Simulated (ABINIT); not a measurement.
**Several settings converged on GaN (R3m, 2 atoms in the cell)**

```
CELL_PARAMETERS angstrom
      0.00000     2.24870     2.24870
      2.24870     0.00000     2.24870
      2.24870     2.24870     0.00000
ATOMIC_POSITIONS crystal
  Ga 0.00642 0.00642 0.00642
  N  0.25000 0.25000 0.25000
```

Base method: PBE, norm-conserving pseudopotentials (PseudoDojo nc-sr-05 PBE standard) (plane waves; ABINIT).

Base settings: pseudos = [Ga.upf, N.upf]; ecut = 42 Ha; ixc = 11; occopt = 3; tsmear = 0.02 eV; ngkpt = 5 5 5; nshiftk = 1; shiftk = 0 0 0; potentials = PseudoDojo nc-sr-05 PBE standard; nband = 14.

**The setting tolerance**

The mesh stays at the base's, so the ladder's end is converged at best in this setting alone.

Only quantities that move along the ladder and can be compared are tabulated.

```tsv
toldfe	pressure (GPa)
0.0001 Ha	6.38
1e-05 Ha	6.38
1e-06 Ha	6.68
1e-07 Ha	6.68
1e-08 Ha	6.67
1e-09 Ha	6.67
1e-10 Ha	6.67
```

Coarsest toldfe that holds the pressure within 0.1 GPa of the last step, with all finer ones: 1e-06 Ha; the step before is off by 0.29 GPa.

Two neighbours can agree and both be off: 0.0001 Ha and 1e-05 Ha differ by 0.00 GPa in the pressure, yet lie about 0.29 GPa from the last step.

**The width of Fermi-Dirac smearing**

The mesh stays at the base's, so the ladder's end is converged at best in this setting alone.

Only quantities that move along the ladder and can be compared are tabulated.

```csv
tsmear,free energy less the last step's (meV/atom),pressure (GPa),largest difference of a force vector from the last step's (eV/Å)
1 eV,-114.39,11.17,0.032
0.5 eV,-6.71,7.21,0.004
0.2 eV,-0.09,6.70,0.000
0.1 eV,0.00,6.67,0.000
```

Widest tsmear that holds the pressure within 1 GPa of the last step, with all finer ones: 0.5 eV; the step before is off by 4.5 GPa.

Widest tsmear that holds the free energy within 5 meV/atom of the last step, with all finer ones: 0.2 eV; the step before is off by 6.7 meV/atom.

Widest tsmear that holds the forces within 0.02 eV/Å of the last step, with all finer ones: 0.5 eV; the step before is off by 0.032 eV/Å.

On the base run: the starting cell has typed, rounded lattice constants, without a prior relaxation at this level. Its lattice was rescaled by up to half a per cent. One atom was moved a little off its site on purpose. In the base run, with a pressure of about 7 GPa the cell is away from its equilibrium volume at this level.

Left out of this page: 5 runs of the series outside the window shown, repeating another row's setting, or not comparable.
